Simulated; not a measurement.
The reference is Ge in the diamond structure (space group Fd-3m, No. 227).

```yaml
crystal:
  lattice:
    - [0.00000, 2.88111, 2.88111]
    - [2.88111, 0.00000, 2.88111]
    - [2.88111, 2.88111, 0.00000]
  atoms:
    - { symbol: Ge, position: [0.50000, 0.50000, 0.50000] }
    - { symbol: Ge, position: [0.75000, 0.75000, 0.75000] }
```

Cartesian axes are those of the cell as printed.

All numbers come from PBE, spin-orbit coupling left out, earlier PAW set.

Before the change:

The pressure is 0.0 GPa.

One thing is altered: the cell is stretched by 0.66 % along z with no lateral relaxation; the atoms relax in the strained cell.

### Question
What happens to the pressure and energy relative to the base?

### Answer
The pressure (mean of the normal stresses, compression positive) goes from zero to -0.4 GPa; the energy goes up by 0.3 meV/atom.

Stability against distortions was not tested.
